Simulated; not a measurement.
Start from CuI in the wurtzite structure (space group P6_3mc, No. 186; a = 4.187 Å, c = 6.898 Å). Axes: x lies along a and z along c of the hexagonal cell.

The change: uniaxial strain ε_yy = +2.49 %, all other strain components held at zero, atoms relaxed at fixed cell.

Levels (PAW): PBEsol (420 eV, no spin-orbit coupling); r2SCAN (500 eV, no SOC); HSE06 (420 eV, spin-orbit coupling left out).

At the geometry relaxed with PBEsol, these levels gave the following band gaps, in shuffled order: (a) 2.74 eV, (b) 1.77 eV, (c) 1.14 eV.

**Question.** Match each gap to its level.

**Answer.** (a) HSE06; (b) r2SCAN; (c) PBEsol.

Single points use the geometry relaxed with PBEsol. Spin-orbit coupling, missing from the scalar runs, can matter with I. No phonon test of stability was made. All final runs are without spin polarisation. This is not the structure that CuI has at room temperature and ambient pressure.
